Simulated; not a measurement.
Mg2Ge: response to strain

The reference is Mg$_{2}$Ge in the anti-fluorite structure (space group Fm-3m, No. 225).

```yaml
crystal:
  lattice:
    - [0.00000, 3.21062, 3.21062]
    - [3.21062, 0.00000, 3.21062]
    - [3.21062, 3.21062, 0.00000]
  atoms:
    - { symbol: Ge, position: [0.00000, 0.00000, 0.00000] }
    - { symbol: Mg, position: [0.25000, 0.25000, 0.25000] }
    - { symbol: Mg, position: [0.75000, 0.75000, 0.75000] }
```

Cartesian axes are those of the cell as printed.

Strains are applied to the cell and any free atomic positions relax; under biaxial strain the out-of-plane vector relaxes too.

All numbers come from an electronic-structure code, PBE, PAW, cutoff 420 eV, spin-orbit coupling left out.

Candidates:
(a) strain tensor (xx, yy, zz, yz, xz, xy) = (+2.14, −0.92, −0.22, +0.71, +0.59, +0.71) %
(b) biaxial strain −2.30 %, plane normal [001], relaxed out of plane
(c) uniaxial strain ε_xx = −1.74 %

Notes on the quantities. energy relative to the base: free energy F.

### Question
Order them by energy relative to the base, lowest first.

### Answer
(c) uniaxial strain ε_xx = −1.74 % (+2.3 meV/atom), (a) strain tensor (xx, yy, zz, yz, xz, xy) = (+2.14, −0.92, −0.22, +0.71, +0.59, +0.71) % (+4.8 meV/atom), (b) biaxial strain −2.30 %, plane normal [001], relaxed out of plane (+9.2 meV/atom)

Whether these cells are dynamically stable was not tested. All final runs are without spin polarisation.
